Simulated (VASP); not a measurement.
**TiN: stress against strain**

TiN (rock salt, Fm-3m, 9.105 Å³/atom and stress up to 0.08 GPa in the relaxed cell, cube axes along x, y and z) under an equal strain ε along x and y, with z held. LDA in VASP (plane waves, PAW), 600 eV, 18×18×18 Γ-centred mesh, Methfessel-Paxton smearing 0.10 eV; ions are relaxed, or left where forces stay under 0.02 eV/Å, within the symmetry of each cell. Stress is positive for a compressed cell.

Here s stands for strain and y for stress xx.

| strain (%) | stress xx (GPa) |
|---|---|
| -1.50 | 13.47 |
| -1.00 | 8.68 |
| -0.50 | 4.17 |
| 0.00 | -0.08 |
| 0.50 | -4.08 |
| 1.00 | -7.81 |
| 1.50 | -11.31 |
| 3.00 | ? |

Q: Using a straight line, estimate the missing y at s = 3.00 from the other rows, showing the fit.

A: Means: s 0, y 0.434. About the means, the sum of products is -57.785 and the sum of squares of s is 7.0000; the slope is their ratio. Least squares gives y = 0.434 - 8.2550·s. Residuals (row less fit): 0.654, -0.009, -0.392, -0.514, -0.386, 0.011, 0.639; standard error 0.529 (degrees of freedom: 5). The slope gives the elastic constants C11 + C12 = about 830 GPa. At the withheld row, y = 0.434 - 8.2550 × 3.0 = -24.331 GPa. The calculation gives -20.47 GPa, 3.861 GPa above the prediction (11.4 % of the range of y in the table). The row lies outside the fitted rows, so this is an extrapolation. From the scatter of the fitted rows alone, a prediction at this place has a standard error of 0.825 GPa, so the miss is 4.7 times that.

A polynomial of degree 2 through the 12 other runs of the series gives -20.21 there, so most of the miss is curvature that the fit leaves out. In a metal these values are sensitive to mesh and smearing; energies are taken to zero smearing, stresses follow the free energy. The runs aren't spin-polarised. For TiN: the electron count is odd and the run is not spin-polarised, which forces a metal. Rows are the converged runs of the series near zero and its far end, less any whose ions stayed unrelaxed beside relaxed ones; series whose fitted rows scatter by over a few per cent of the range, as at a crossing or softening among them, aren't shown in this form. Most that stay on the fit to the last digits aren't either.
